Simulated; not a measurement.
**Ag, response to strain**

Consider Ag in the fcc (Cu type) structure (space group Fm-3m, No. 225; a = 4.148 Å; relaxed with 0.1 eV smearing). Axes: x, y, z lie along the cube axes.

Strains are applied to the cell and any free atomic positions relax; under biaxial strain the out-of-plane vector relaxes too; under stress the whole cell relaxes.

Computed with PBE/PAW, no SOC.

Notes on the quantities. energy relative to the base: free energy F.

| change | volume per atom | energy relative to the base |
|---|---|---|
| base | 17.85 Å³ | 0 meV/atom |
| biaxial strain −1.12 %, plane normal [001], relaxed out of plane | 17.74 Å³ | +1.1 meV/atom |
| biaxial strain +1.43 %, plane normal [001], relaxed out of plane | 17.97 Å³ | +1.4 meV/atom |
| isotropic strain −0.55 % | 17.55 Å³ | +1.4 meV/atom |
| uniaxial strain ε_xx = −1.43 % | 17.59 Å³ | +1.3 meV/atom |
| uniaxial strain ε_xx = +3.05 % | 18.39 Å³ | +5.3 meV/atom |
| uniaxial strain ε_yy = −0.41 % | 17.77 Å³ | +0.1 meV/atom |
| uniaxial strain ε_zz = −1.55 % | 17.57 Å³ | +1.5 meV/atom |
| uniaxial stress, 2 GPa tension along x | ? | ? |
| uniaxial stress, 3 GPa tension along x | 18.10 Å³ | +9.2 meV/atom |

Q: Some entries are withheld; estimate them.

A: 
- uniaxial stress, 2 GPa tension along x, volume per atom: 18.00 Å³
- uniaxial stress, 2 GPa tension along x, energy relative to the base: +4.4 meV/atom

Beyond what the load breaks, stability against distortions was not tested.
